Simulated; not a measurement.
A periodic model of amorphous Zr20O43Y2:

```yaml
crystal:
  lattice:
    - [9.13009, -0.22004, -0.08763]
    - [-0.22004, 9.75539, -0.07283]
    - [-0.08763, -0.07283, 9.50221]
  atoms:
    - { symbol: Zr, position: [0.78672, 0.44712, 0.47619] }
    - { symbol: Zr, position: [0.15009, 0.35169, 0.57436] }
    - { symbol: Zr, position: [0.95189, 0.62805, 0.13459] }
    - { symbol: Zr, position: [0.15517, 0.84345, 0.86077] }
    - { symbol: Zr, position: [0.65592, 0.33574, 0.07742] }
    - { symbol: Zr, position: [0.18911, 0.94540, 0.20413] }
    - { symbol: Zr, position: [0.41873, 0.61932, 0.61100] }
    - { symbol: Zr, position: [0.47499, 0.67343, 0.05185] }
    - { symbol: Zr, position: [0.44911, 0.02254, 0.94921] }
    - { symbol: Zr, position: [0.28263, 0.42578, 0.26106] }
    - { symbol: Zr, position: [0.54415, 0.13441, 0.34063] }
    - { symbol: Zr, position: [0.74879, 0.87005, 0.74192] }
    - { symbol: Zr, position: [0.91518, 0.51716, 0.80881] }
    - { symbol: Zr, position: [0.77832, 0.98642, 0.13854] }
    - { symbol: Zr, position: [0.97630, 0.26974, 0.24310] }
    - { symbol: Zr, position: [0.28717, 0.97314, 0.55736] }
    - { symbol: Zr, position: [0.66912, 0.75661, 0.41032] }
    - { symbol: Zr, position: [0.93703, 0.06456, 0.51639] }
    - { symbol: Zr, position: [0.60905, 0.22851, 0.67876] }
    - { symbol: Zr, position: [0.03782, 0.16292, 0.93536] }
    - { symbol: O, position: [0.09580, 0.94993, 0.41454] }
    - { symbol: O, position: [0.60278, 0.56338, 0.50682] }
    - { symbol: O, position: [0.63027, 0.93564, 0.30642] }
    - { symbol: O, position: [0.84216, 0.86986, 0.53512] }
    - { symbol: O, position: [0.84586, 0.63376, 0.37117] }
    - { symbol: O, position: [0.81297, 0.68650, 0.77578] }
    - { symbol: O, position: [0.46678, 0.31722, 0.22045] }
    - { symbol: O, position: [0.04786, 0.47782, 0.25547] }
    - { symbol: O, position: [0.84215, 0.20271, 0.03237] }
    - { symbol: O, position: [0.63120, 0.90642, 0.93330] }
    - { symbol: O, position: [0.35202, 0.94671, 0.77090] }
    - { symbol: O, position: [0.30137, 0.54836, 0.09071] }
    - { symbol: O, position: [0.62595, 0.28902, 0.47539] }
    - { symbol: O, position: [0.58181, 0.79645, 0.61709] }
    - { symbol: O, position: [0.13430, 0.13047, 0.62314] }
    - { symbol: O, position: [0.77265, 0.37025, 0.25853] }
    - { symbol: O, position: [0.17811, 0.26566, 0.36583] }
    - { symbol: O, position: [0.00425, 0.52104, 0.59895] }
    - { symbol: O, position: [0.77249, 0.09381, 0.68245] }
    - { symbol: O, position: [0.11639, 0.82440, 0.66333] }
    - { symbol: O, position: [0.59012, 0.11459, 0.11898] }
    - { symbol: O, position: [0.96581, 0.96042, 0.86695] }
    - { symbol: O, position: [0.34382, 0.84602, 0.05446] }
    - { symbol: O, position: [0.36060, 0.39436, 0.66941] }
    - { symbol: O, position: [0.32431, 0.77455, 0.49940] }
    - { symbol: O, position: [0.08073, 0.34260, 0.80439] }
    - { symbol: O, position: [0.21974, 0.04579, 0.98479] }
    - { symbol: O, position: [0.26200, 0.51934, 0.45639] }
    - { symbol: O, position: [0.47922, 0.09011, 0.55782] }
    - { symbol: O, position: [0.83087, 0.10518, 0.32686] }
    - { symbol: O, position: [0.84185, 0.47709, 0.00694] }
    - { symbol: O, position: [0.14824, 0.29432, 0.08068] }
    - { symbol: O, position: [0.93745, 0.28566, 0.48435] }
    - { symbol: O, position: [0.34832, 0.03145, 0.32549] }
    - { symbol: O, position: [0.11570, 0.75247, 0.22955] }
    - { symbol: O, position: [0.55045, 0.48470, 0.98136] }
    - { symbol: O, position: [0.82022, 0.78987, 0.13485] }
    - { symbol: O, position: [0.50061, 0.22060, 0.87426] }
    - { symbol: O, position: [0.00994, 0.05280, 0.14939] }
    - { symbol: O, position: [0.54578, 0.66779, 0.24221] }
    - { symbol: O, position: [0.36666, 0.63831, 0.81723] }
    - { symbol: O, position: [0.05639, 0.66239, 0.93990] }
    - { symbol: O, position: [0.75261, 0.39649, 0.70330] }
    - { symbol: Y, position: [0.32178, 0.41227, 0.89642] }
    - { symbol: Y, position: [0.07615, 0.70606, 0.46343] }
```

Methods: PBE, scalar-relativistic without spin-orbit coupling; r2SCAN, scalar-relativistic without spin-orbit coupling; HSE06, scalar-relativistic without spin-orbit coupling. Neutral PBE cell, which sets geometry, pressure and energy: sampling: a 2×2×2 Γ-centred mesh; Fermi-Dirac width 0.02 eV; no spin polarisation. Exact exchange is cut at the faces of this 9 Å cell, which leaves hybrid gaps a finite-size error.

The cell was made by melting and quenching with the CHGNet potential and then relaxed with DFT. O atoms were pushed apart during the dynamics, to hinder bonds among them. The hot cell started wider than the set density and was brought back towards it in steps. It is the lowest in DFT energy of 2 quenches. It is a model cell: composition and starting density were chosen by hand, and all elements were melted together. No dispersion term was used. The quench was far faster than any real one, so the model tends to hold more defects than a real film. One small periodic cell is one sample of the glass; other quenches scatter about these values. The volume was held where the preparation left it and the shape relaxed.

Question: Give the pressure and the spacing of the highest filled and lowest empty levels.

Answer: 
```yaml
Pressure on a 2×2×2 Γ-centred mesh: -1.36 GPa
Largest force and stress component on that mesh (the relaxation ran on the zone centre alone): 0.14 eV/Å and 1.4 GPa
Level gap on a 2×2×2 Γ-centred mesh (PBE): 3.44 eV
Level gap at the zone centre (PBE): 3.46 eV
Level gap at the zone centre (r2SCAN): 3.91 eV
Level gap at the zone centre (HSE06): 4.96 eV
Distance between the nearest levels spread over more than a fifth of the atoms or a third of the atoms of their main element (six at least) (PBE, zone centre): 3.61 eV
```

Question: At PBE and the zone centre, how localised are the states just below and above the Fermi level (participation number: the atoms over which a state spreads)?

Answer: The highest filled state is spread over 8.6 atoms' worth, largest on O23, with weights by element (charge in smoothed Voronoi cells) O 0.95, Zr 0.05, Y 0.00. The lowest empty state is spread over 14.4 atoms' worth, largest on Zr9, with weights by element (charge in smoothed Voronoi cells) Zr 0.60, O 0.38, Y 0.02.

At PBE the levels at the filled edge of the gap are localised (band-tail or defect states).

Neighbours within Zr-Zr 3.41 Å, Zr-O 2.68 Å, Zr-Y 3.58 Å, O-O 1.58 Å, O-Y 2.82 Å, Y-Y 3.74 Å count as bonded. Two cations that share two anions don't count as bonded, nor two that share one unless they lie closer than Zr-Zr 3.32 Å, Zr-Y 3.48 Å, Y-Y 3.64 Å.

Added carriers, by PBE, scalar-relativistic without spin-orbit coupling on the zone centre alone. Charged cells keep the cell fixed and stand in a uniform background, with no image correction, at a width of 0.01 eV; where the count is odd the moment is locked at 1 μB, unless the neutral cell bore moments. Each starts from the undistorted neutral geometry alone. PBE's self-interaction favours spread-out carriers, so it can miss traps that a hybrid finds.

Question: What happens at PBE when the cell takes an extra electron and the atoms relax?

Answer: Relaxation lowers the charged cell by 0.47 eV. The largest moves are O30 0.35 Å, O57 0.15 Å, Zr8 0.14 Å, Zr12 0.13 Å. The level that holds the added charge spreads over 7.5 atoms' worth, most on Zr9 (weight 0.28): a partly localised carrier. Bonds formed: Zr8-O30. Made neutral again at that geometry, the cell lies +0.81 eV from the neutral start.

Question: What happens at PBE when the cell takes a hole and the atoms relax?

Answer: Relaxation lowers the charged cell by 0.35 eV. The largest moves are O50 0.28 Å, O60 0.24 Å, Zr14 0.14 Å, O42 0.13 Å. The level that was emptied spreads over 3.7 atoms' worth, most on O23 (weight 0.43): a localised (trapped) carrier, which neighbours of that atom can share. No bond crosses its cut-off with a change of over 0.15 Å (metal-metal contacts aside). Made neutral again at that geometry, the cell lies +0.97 eV from the neutral start.
